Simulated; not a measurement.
The starting structures come from a database of crystals and need not be the phases stable at ambient conditions.

 Where the default PAW files enter, the runs use the earlier of the program's two default sets.

**Evanescent states of WSe2 (P-6m2, not sure to be the ambient phase, 3 atoms a cell, 21.8 Å³ an atom) along the normal of (101)**

Computed with r2SCAN (plane waves, PAW).

The gap is the functional's own. No spin-orbit coupling. Mid-gap values are interpolated on the energy grid.

Energies count from the valence-band top; κ is the least over a 10×4 mesh across the current.

```json
[
 {"E (eV)": "0.04", "κ (1/Å)": "0.109", "where": "off Γ"},
 {"E (eV)": "0.12", "κ (1/Å)": "0.138", "where": "off Γ"},
 {"E (eV)": "0.20", "κ (1/Å)": "0.157", "where": "off Γ"},
 {"E (eV)": "0.28", "κ (1/Å)": "0.172", "where": "off Γ"},
 {"E (eV)": "0.36", "κ (1/Å)": "0.183", "where": "off Γ"},
 {"E (eV)": "0.44", "κ (1/Å)": "0.192", "where": "off Γ"},
 {"E (eV)": "0.52", "κ (1/Å)": "0.198", "where": "off Γ"},
 {"E (eV)": "0.60", "κ (1/Å)": "0.202", "where": "off Γ"},
 {"E (eV)": "0.68", "κ (1/Å)": "0.205", "where": "off Γ"},
 {"E (eV)": "0.76", "κ (1/Å)": "0.207", "where": "off Γ"},
 {"E (eV)": "0.84", "κ (1/Å)": "0.207", "where": "off Γ"},
 {"E (eV)": "0.92", "κ (1/Å)": "0.205", "where": "off Γ"},
 {"E (eV)": "1.00", "κ (1/Å)": "0.203", "where": "off Γ"},
 {"E (eV)": "1.08", "κ (1/Å)": "0.199", "where": "off Γ"},
 {"E (eV)": "1.16", "κ (1/Å)": "0.178", "where": "off Γ"},
 {"E (eV)": "1.24", "κ (1/Å)": "0.150", "where": "off Γ"},
 {"E (eV)": "1.32", "κ (1/Å)": "0.113", "where": "off Γ"}
]
```

How thick must the barrier be to attenuate the transmission by 10^8 when the electrodes' Fermi level lies at 0.36 eV, and what attenuation does that film give at 0.52 eV?

d = 8 ln 10 / (2 × 0.183) = 50.3 Å. At 0.52 eV it gives 8 × 0.198/0.183 = 8.7 decades.
